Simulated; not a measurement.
Run on SiS₂ (tetragonal I-42d phase, its symmetry lowered to C2 at the start by one displaced atom; 6 atoms in the cell): relaxation of the atoms.

Computed with LDA (PW92), default PAW files made with PBE (plane waves).

The change in words: one atom moved by 0.15 angstrom; relax: default → atoms; relax.f_tol: default → 0.001 eV/Å. Reference geometry:
```yaml
crystal:
  lattice:
    - [-2.79351, 2.79351, 4.35867]
    - [2.79351, -2.79351, 4.35867]
    - [2.79351, 2.79351, -4.35867]
  atoms:
    - { symbol: Si, position: [0.75000, 0.25000, 0.50000] }
    - { symbol: Si, position: [0.00000, 0.00000, 0.00000] }
    - { symbol: S, position: [0.09201, 0.12500, 0.46701] }
    - { symbol: S, position: [0.87500, 0.34201, 0.96701] }
    - { symbol: S, position: [0.65799, 0.62500, 0.53299] }
    - { symbol: S, position: [0.37500, 0.90799, 0.03299] }
```

Reference input (self-consistent single point, DFT, LDA (PW92), plane waves, default PAW files made with PBE): basis.ecutwfc = 420 eV; kpoints.mp_grid.grid = 6 6 6; hamiltonian.xc = lda; hamiltonian.pseudopotentials = {kind: paw} (the program's default PAW files); scf.occupations.method = fermi_dirac; scf.occupations.width = 0.05 eV. This run's input differs from it in these lines:

```diff
@@ -7,3 +7,3 @@
   atoms:
-    - { symbol: Si, position: [0.75000000, 0.25000000, 0.50000000] }
+    - { symbol: Si, position: [0.76720700, 0.26720700, 0.50000000] }
     - { symbol: Si, position: [0.00000000, 0.00000000, 0.00000000] }
@@ -26,2 +26,4 @@
     width: 0.05 eV
+relax:
+  f_tol: 0.001
 output:
```

Output, abridged:

```
   [... SCF lines of the steps left out ...]
relax step   1: F+E_penalty+E_count = -4699.02852304 eV  Δ(F+E_penalty+E_count) = +0.000e0 eV  max|allowed force component| = 1.984e0 eV/Å  Δτ_max = 0.0000 Å  (6 SCF iters, dr2 threshold 1.00e-7 eV, accepted)
relax step   2: F+E_penalty+E_count = -4699.14755262 eV  Δ(F+E_penalty+E_count) = -1.190e-1 eV  max|allowed force component| = 6.417e-1 eV/Å  Δτ_max = 0.0919 Å  (6 SCF iters, dr2 threshold 1.00e-4 eV, accepted)
relax step   3: F+E_penalty+E_count = -4699.18017321 eV  Δ(F+E_penalty+E_count) = -3.262e-2 eV  max|allowed force component| = 6.096e-2 eV/Å  Δτ_max = 0.0393 Å  (6 SCF iters, dr2 threshold 2.57e-5 eV, accepted)
relax step   4: F+E_penalty+E_count = -4699.18080758 eV  Δ(F+E_penalty+E_count) = -6.344e-4 eV  max|allowed force component| = 2.892e-3 eV/Å  Δτ_max = 0.0068 Å  (6 SCF iters, dr2 threshold 2.32e-7 eV, accepted)
relax step   5: F+E_penalty+E_count = -4699.18080758 eV  Δ(F+E_penalty+E_count) = -7.276e-12 eV  max|allowed force component| = 2.893e-3 eV/Å  Δτ_max = 0.0000 Å  (6 SCF iters, accepted)
relax step   6: F+E_penalty+E_count = -4699.18080911 eV  Δ(F+E_penalty+E_count) = -1.532e-6 eV  max|allowed force component| = 3.258e-5 eV/Å  Δτ_max = 0.0003 Å  (6 SCF iters, accepted)
the relaxation is at rest under the 2 symmetry operations that the run kept from its start: a minimum is not shown …
Free energy (F): -4699.180809 eV
Internal energy: -4699.180809 eV  (E = F + TS)
E sigma→0 (E₀):  -4699.180809 eV
Fermi energy:    4.755467 eV
--- Forces (eV/Å), atoms counted from 1 ---
  atom   1  Si     0.00000000     0.00000000     0.00001018
  atom   2  Si     0.00000000     0.00000000    -0.00001385
  atom   3  S      0.00000176     0.00003205    -0.00000597
  atom   4  S      0.00003258     0.00001197     0.00000759
  atom   5  S     -0.00000176    -0.00003205    -0.00000597
  atom   6  S     -0.00003258    -0.00001197     0.00000759
--- Stress (GPa, compression-positive) ---
   [... lines left out ...]
    - { symbol: S, position: [0.09315564231093257, 0.12786816621962827, 0.4652877338145718] }
    - { symbol: S, position: [0.8778670187329876, 0.3431552455701184, 0.9652872018395063] }
    - { symbol: S, position: [0.6625804324050564, 0.6278679084963608, 0.534712266185428] }
    - { symbol: S, position: [0.3778680437306121, 0.9125798168934814, 0.03471279816049341] }
```

The run converged.  The full log also holds: “iter 5 did not close the SCF: its close was put off for the readings that it lacked (scf_convergence_deferred on its scf_iter line)”. The full log also holds: “iter 4 did not close the SCF: its close was put off for the readings that it lacked (scf_convergence_deferred on its scf_iter line)”.

Summary of the result:
Free energy E − TS (on the zero of these files): -4699.1808 eV
Top of the valence band (on the code's own zero): 3.19 eV
Gap on the k-point mesh: 3.05 eV
Pressure: -2.26 GPa
Relaxation steps: 6

The starting cell comes from a database of computed structures (which also holds hypothetical and non-ambient phases and stackings), without a prior relaxation at this level. Its lattice was rescaled by up to half a per cent. For this run, on top of that: one atom moved by 0.15 angstrom. The program's pressure includes its estimate of the finite-basis (Pulay) stress.

Cost on one core of a shared machine: roughly 2 min.

Keys are those of the program.
